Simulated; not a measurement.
```xyz
16
Lattice="4.0642 0.0000 0.0000 0.0000 4.0642 0.0000 0.0000 0.0000 25.6518" Properties=species:S:1:pos:R:3 pbc="T T T"
Ga     0.0000     0.0000     0.0208
As     2.0321     0.0000     1.4607
Ga     2.0321     2.0321     2.9006
As     0.0000     2.0321     4.3251
In     0.0000     0.0000     5.9955
As     2.0321     0.0000     7.6517
In     2.0321     2.0321     9.3098
As     0.0000     2.0321    10.9687
In     0.0000     0.0000    12.6276
As     2.0321     0.0000    14.2866
In     2.0321     2.0321    15.9456
As     0.0000     2.0321    17.6045
In     0.0000     0.0000    19.2634
As     2.0321     0.0000    20.9215
In     2.0321     2.0321    22.5777
As     0.0000     2.0321    24.2480
```

Method: PBE (plane waves to 420 eV, PAW). No spin–orbit coupling; PBE gaps are too small against experiment. Its k-point mesh 8×8×2, Fermi–Dirac width 0.01 eV.

**Question.** This cell holds two materials in layers. Name them, and give its gap.

**Answer.** A (001) superlattice of 2 double layers of GaAs and 6 of InAs (both in the zinc blende type), in-plane lattice that of GaAs; the cell holds Ga2As8In6.
| Property | Result |
|---|---|
| strain of bulk InAs held on this lattice, in plane and along the normal | -7.10 %, then +7.24 % |
| PBE gap of the superlattice over the mesh and listed points off it | under 0.05 eV |
